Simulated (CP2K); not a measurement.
Worked example: self-consistent single point of W2C (P-3m1, 3 atoms in the cell) in CP2K.

Method: PBE, GPW, DZVP-MOLOPT-SR-GTH basis, GTH-PBE potentials (GTH_POTENTIALS) run with CP2K.

The change in words: lattice scaled by 0.98. Reference geometry:
```yaml
crystal:
  lattice:
    - [3.10167, 0.00000, 0.00000]
    - [-1.55084, 2.68613, 0.00000]
    - [0.00000, 0.00000, 4.72662]
  atoms:
    - { symbol: W, position: [0.33333, 0.66667, 0.74633] }
    - { symbol: W, position: [0.66667, 0.33333, 0.25367] }
    - { symbol: C, position: [0.00000, 0.00000, 0.00000] }
```

Reference input (self-consistent single point, DFT PBE, GPW, DZVP-MOLOPT-SR-GTH basis, GTH-PBE potentials (GTH_POTENTIALS)): CUTOFF = 500 Ry; REL_CUTOFF = 50 Ry; SMEAR/METHOD = GAUSSIAN; SIGMA = 0.1 eV; KPOINTS/SCHEME = MONKHORST-PACK 10 10 6; GAMMA_CENTERED = T; XC_FUNCTIONAL = PBE; W/BASIS_SET = DZVP-MOLOPT-SR-GTH-q14; W/POTENTIAL = GTH-PBE-q14; C/BASIS_SET = DZVP-MOLOPT-SR-GTH-q4; C/POTENTIAL = GTH-PBE-q4; METHOD = GPW. This run's input differs from it in these lines:

```diff
@@ -64,4 +64,4 @@
     &CELL
-      ABC 3.10167200 3.10167135 4.72661800
-      ALPHA_BETA_GAMMA 90.00000000 90.00000000 120.00000689
+      ABC 3.03963900 3.03963737 4.63208600
+      ALPHA_BETA_GAMMA 90.00000000 90.00000000 120.00000685
       PERIODIC XYZ
```

Output, abridged:

```
 SCF WAVEFUNCTION OPTIMIZATION

  Step     Update method      Time    Convergence         Total energy    Change
     1 NoMix/Diag. 0.30E+00      -     1.06376929      -143.2667347789 -1.43E+02
     2 Broy./Diag. 0.30E+00      -     0.06341596      -143.2017547372  6.50E-02
     3 Broy./Diag. 0.30E+00      -     0.08369746      -142.7914424433  4.10E-01
     4 Broy./Diag. 0.30E+00      -     0.01242002      -142.3569902030  4.34E-01
     5 Broy./Diag. 0.30E+00      -     0.00389516      -142.2036506521  1.53E-01
     6 Broy./Diag. 0.30E+00      -     0.00074820      -142.1847953319  1.89E-02
   [... 5 lines left out ...]
    12 Broy./Diag. 0.30E+00      -     0.00000393      -142.1915835865 -2.40E-05
    13 Broy./Diag. 0.30E+00      -     0.00000038      -142.1915979905 -1.44E-05
    14 Broy./Diag. 0.30E+00      -     0.00000027      -142.1915997886 -1.80E-06
    15 Broy./Diag. 0.30E+00      -     0.00000002      -142.1915992376  5.51E-07
  *** SCF run converged in    15 steps ***

  Overlap energy of the core charge distribution:               0.00000003208611
  Self energy of the core charge distribution:               -218.11493084409901
  Core Hamiltonian energy:                                     48.54794587642269
  Hartree energy:                                              44.62594515877796
  Exchange-correlation energy:                                -17.25006967912931
  Smearing free energy correction:                             -0.00048978158898
  Fermi energy:                                                 0.59518836862285

  Total energy:                                              -142.19159923755370
  Total energy (extrapolated to sigma->0):                   -142.19135434675923

   [... lines left out ...]

 STRESS| Analytical stress tensor [bar]
 STRESS|                        x                   y                   z
 STRESS|      x        4.71866086996E+04  -5.93058905903E-01  -9.23875916411E-01
 STRESS|      y       -5.93058905903E-01   4.71879970819E+04   1.69162179279E-01
 STRESS|      z       -9.23875916411E-01   1.69162179279E-01   6.49574541717E+04
 STRESS| 1/3 Trace                                             5.31106866511E+04
```

The run converged in 15 iterations. Against the reference run the free energy goes down by 23.7 meV/atom, the pressure goes from -14.11 to 5.31 GPa and the largest force goes from 0.346 to 0.158 eV/Å.

The starting cell comes from a database of computed structures (which also holds hypothetical and non-ambient phases and stackings), without a prior relaxation at this level. Its lattice was rescaled by a random factor within 2.5 % of one. For this run, on top of that: lattice scaled by 0.98. Spin polarisation is off. Values carry the incompleteness of an atom-centred basis. With a pressure of about 5 GPa the cell is away from its equilibrium volume at this level.

Cost on one core of a shared machine: roughly 3 min.
